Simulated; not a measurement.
Checking a run of the unnamed code on ZnGeP2 (I-42d, 8 atoms in the cell). The aim is a self-consistent single point with DFT, PBE, plane waves, default PAW files.

Cell that was meant: a = 6.6219 Å, b = 6.6219 Å, c = 6.6219 Å, α = 131.31°, β = 131.31°, γ = 71.33°.

Part of the input:

Unnamed-code input:
```yaml
  pseudopotentials: { kind: paw }
scf:
  occupations: { method: fermi_dirac, width: 0.1 }
  convergence: { dr2_threshold: 1.0e-01 eV }
output:
  forces: true
  eigenvalues: true
```

Log, with long lists cut:

```
   [... lines left out ...]
Symmetry: 8 space group operations
Space group: I-42d (ITA 122), of the structure as read, at distance tolerance 5.4e-5 Å
k-points: 56 of 512 (time reversal used)
Initial density: superposition of atomic densities (neutral atoms: chi_scale 0, normalization atom), corrected by the library's trained network
Initial wavefunctions: pseudopotential atomic-orbital guess
Eigensolver: davidson
Functional: x = pbe(κ = 0.804, μ = 0.2195149727645171), c = pbe(β = 0.06672455060314922)
SCF iter   1: F=—  HF=-18252.493676 eV  |F-HF|=—  |Δ(HF+E_count)|=         —  Δρ=7.08e-4  dr2=5.32e-4  ethr=1.77e-3  ⟨swp⟩=8.3  Hψ=11581  notcnv=0
all-band conjugate gradients solve this SCF's bands
preconditioner: auto → Resta (q_TF=auto, 2.387 Å⁻¹)
iter 2 did not close the SCF: its close was put off for the readings that it lacked (scf_convergence_deferred on its scf_iter line)
   [... lines left out ...]
iter 5 did not close the SCF: its close was put off for the readings that it lacked (scf_convergence_deferred on its scf_iter line)
SCF iter   5: F=-18252.490408 eV  HF=-18252.490408 eV  |F-HF|=8.31e-7  |Δ(HF+E_count)|=   9.16e-7  Δρ=2.47e-5  dr2=1.05e-6  ethr=6.39e-9  ⟨swp⟩=2.4  Hψ=4158  notcnv=0  defer=1
SCF iter   6: F=-18252.490409 eV  HF=-18252.490408 eV  |F-HF|=2.14e-7  |Δ(HF+E_count)|=   3.43e-8  Δρ=1.52e-5  dr2=2.73e-7  ethr=1.46e-9  ⟨swp⟩=4.2  Hψ=8297  notcnv=0
SCF 1 converged in 6 iterations: F = -18252.490409 eV  dr2 = 2.73e-7
Free energy (F): -18252.490409 eV
Internal energy: -18252.490274 eV  (E = F + TS)
E sigma→0 (E₀):  -18252.490341 eV
Entropy (-TS):   -0.000135 eV (-0.017 meV/atom)
Fermi energy:    7.894369 eV
--- Forces (eV/Å), atoms counted from 1 ---
  atom   1  Ge     0.00000000     0.00000000    -0.00000000
  atom   2  Ge     0.00000000     0.00000000    -0.00000000
  atom   3  Zn     0.00000000     0.00000000     0.00000000
  atom   4  Zn     0.00000000    -0.00000000     0.00000000
  atom   5  P     -0.70874343    -0.00000000     0.00000000
  atom   6  P      0.00000000     0.70874343     0.00000000
  atom   7  P      0.70874343    -0.00000000     0.00000000
  atom   8  P      0.00000000    -0.70874343    -0.00000000
--- Stress (GPa, compression-positive) ---
        2.460265       0.000000       0.000000
        0.000000       2.460265      -0.000000
        0.000000      -0.000000       1.990073
  P = ⅓ Tr σ = 2.3035 GPa (23.035 kbar)
  The stress holds the Pulay correction. Without it, at fixed plane waves, as pw.x and ABINIT print it: P = 2.2565 GPa
```

**Question.** Is anything amiss in this input, and did it matter?

**Answer.** The compared values did not move, but the log warns. The input holds a convergence threshold that is too loose, which can do harm: a loop that stops early leaves an energy error of second order in the density error, but errors of first order in forces and stress. The run converged in 6 iterations, and against the sound input the free energy hardly moves (within 1 meV/atom), the pressure stays at 2.30 GPa, the largest force stays at 0.709 eV/Å and the gap on the mesh stays at 1.422 eV. The full log also holds (shortened here): “iter 2 did not close the SCF: its close was put off for the readings that it lacked (scf_convergence_deferred on its scf_iter line)” and “iter 3 did not close the SCF: its close was put off for the readings that it lacked (scf_convergence_deferred on its scf_iter line)”.

The sound input it was made from differs as follows (other fixes are possible):
```diff
-  convergence: { dr2_threshold: 1.0e-01 eV }
```

With that input, the run converged in 7 iterations: free energy E − TS (on the zero of these files) -18252.4904 eV; gap on the k-point mesh 1.42 eV; pressure 2.30 GPa; largest force (vector length) 0.709 eV/Å (DFT, PBE, plane waves, default PAW files).

On the sound input: the starting cell comes from a database of published, mostly measured structures (it also holds non-ambient and calculated ones), without a prior relaxation at this level. The unnamed code's pressure includes its estimate of the finite-basis (Pulay) stress. The shifted mesh does not hold Γ, so a gap read on it misses any band edge there.
